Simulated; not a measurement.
**HfO2, point defects**

Take a 9-atom supercell of HfO$_{2}$ in the fluorite structure (space group Fm-3m, No. 225; a = 5.045 Å) at its relaxed geometry as the base.

One neutral defect a cell, atoms relaxed at fixed cell.

The values are results of PBEsol/PAW, spin-orbit coupling left out, earlier PAW set, not measurements.

```json
[
 {"change": "perfect supercell", "pressure": "0.0 GPa", "largest displacement of a host atom from its site in the perfect cell": "–"},
 {"change": "O on a Hf site (antisite)", "pressure": "4.5 GPa", "largest displacement of a host atom from its site in the perfect cell": "0.11 Å"},
 {"change": "Li interstitial (started 1.95 Å from the nearest host atom)", "pressure": "13.1 GPa", "largest displacement of a host atom from its site in the perfect cell": "0.31 Å"},
 {"change": "Yb on a Hf site, symmetric start", "pressure": "9.0 GPa", "largest displacement of a host atom from its site in the perfect cell": "0.11 Å"},
 {"change": "Li interstitial (started 2.18 Å from the nearest host atom), symmetric start", "pressure": "12.9 GPa", "largest displacement of a host atom from its site in the perfect cell": "0.20 Å"}
]
```

Other magnetic orders, which the real material may have, were not ruled out. The state of the 4f shell was not checked for lower solutions. The cell is small, so the values are those of an ordered compound at a high defect concentration; dilute-limit values will differ. A case with no gap was solved on a k-mesh chosen for an insulator, which is coarse for it. Defects with a symmetric start kept the site's symmetry and may sit on a saddle; the others started slightly shaken. Starting moments died away, wholly or in part, for Li interstitial (started 1.95 Å from the nearest host atom) and Li interstitial (started 2.18 Å from the nearest host atom); another magnetic solution may exist. No Hubbard U is applied, and correlation can decide whether such a compound is a metal. This is not the structure that HfO2 has at room temperature and ambient pressure.
